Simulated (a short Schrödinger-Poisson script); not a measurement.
**MOS inversion layer, ZrO2 on p-type Si(110)**

Stack: MOS inversion layer, ZrO2 on p-type Si(110), at 300 K.

| layer | material | thickness (nm) | Na (cm⁻³) |
|---|---|---|---|
| 1 | ZrO2 | 4.3 | - |
| 2 | Si | 1100 | 7e16 |

The device is made up for the run: typed textbook-type constants, with dimensions and the other settings drawn at random. ZrO2: permittivity 25, conduction-band edge (eV) 1.45, gap (eV) 5.7, electron mass (mₑ) 0.3. Si: permittivity 11.7, conduction-band edge (eV) 0, gap (eV) 1.124, Nv at 300 K (cm⁻³) 3.1e19.

Channel valleys (confinement mass, in-plane density-of-states mass, number): Δ4 0.315, 0.324, 4; Δ2 0.19, 0.417, 2. At the gate the conduction-band edge of layer 1 lies 1.87 eV − eVg above the Fermi level of the channel; the field vanishes at the back. Gaps are held at their typed values at every temperature. Mesh 0.03 nm at interfaces.

Solved with a short Schrödinger-Poisson script written for these runs: 1D Poisson equation in equilibrium, electrons quantum, Hartree (BenDaniel-Duke, 12 states a valley, the channel's in-plane mass for all, wave functions ending at the dielectric), parabolic valleys, classical holes, full ionisation, no traps, pinning or gate leakage.

```tsv
Vg (V)	electrons (cm⁻²)	C (μF/cm²)	Δ4 E0 (meV)	Δ4 E1 (meV)	Δ2 E0 (meV)	Δ2 E1 (meV)
0.15	2.88e7	0.0932	353.1	396.5	363.8	414.8
0.2	1.79e8	0.0908	305.5	350.0	316.5	368.9
0.25	1.12e9	0.0931	257.9	303.5	269.1	322.8
0.3	6.90e9	0.123	210.5	257.2	222.0	276.9
0.35	3.98e10	0.287	164.8	212.8	176.7	233.0
0.4	1.76e11	0.767	125.8	175.8	138.4	196.7
0.45	4.94e11	1.34	98.1	151.4	111.9	173.0
0.5	9.72e11	1.75	79.4	136.8	94.8	159.2
0.55	1.56e12	2.02	66.0	127.7	83.2	150.8
0.6	2.22e12	2.23	55.7	121.6	74.7	145.3
0.65	2.94e12	2.38	47.3	117.4	68.1	141.6
0.7	3.70e12	2.51	40.2	114.3	62.8	138.9
0.75	4.50e12	2.61	34.0	112.0	58.4	137.0
0.8	5.33e12	2.70	28.5	110.2	54.6	135.6
0.85	6.19e12	2.78	23.6	108.8	51.4	134.5
0.9	7.06e12	2.84	19.1	107.8	48.6	133.6
0.95	7.96e12	2.90	15.0	107.0	46.1	133.0
1	8.87e12	2.95	11.1	106.3	43.9	132.5
1.05	9.80e12	3.00	7.4	105.8	41.8	132.2
1.1	1.07e13	3.04	4.0	105.4	39.9	131.9
1.15	1.17e13	3.08	0.7	105.1	38.2	131.7
```

Subbands count from the Fermi level.
